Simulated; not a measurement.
Take GeI2 in the CdI2 type structure (space group P-3m1, No. 164; a model cell) as the base.

```
GeI2
1.0
    4.21430     0.00000     0.00000
   -2.10715     3.64969     0.00000
    0.00000     0.00000     6.84436
Ge I
1 2
Direct
  0.00000   0.00000   0.00000
  0.33333   0.66667   0.25627
  0.66667   0.33333   0.74373
```

Cartesian axes are those of the cell as printed.

Calculations: PBE-D3(BJ), no spin-orbit coupling.

Before the change:

| Property | Value |
|---|---|
| Volume per atom | 35.09 Å³ |

Perturbation: uniaxial stress, 5 GPa compression along z, with the cell and atoms free to relax against it.

Problem. Estimate the effect on the energy relative to the base and volume per atom.

Solution. The energy rises by 0.475 eV/atom; the volume per atom drops by 4.81 Å³ to 30.28 Å³.

The mesh was chosen for an insulator and is coarse for the gapless case. Load acts through the strain it causes; cell and atoms are relaxed under it. Stability under load was not tested beyond the relaxation. All final runs are without spin polarisation. Under uniaxial stress, 5 GPa compression along z the cell changed shape so far that it is another structure. The program warned that a D3 coordination switch lies within reach, so dispersion energies are less smooth here.
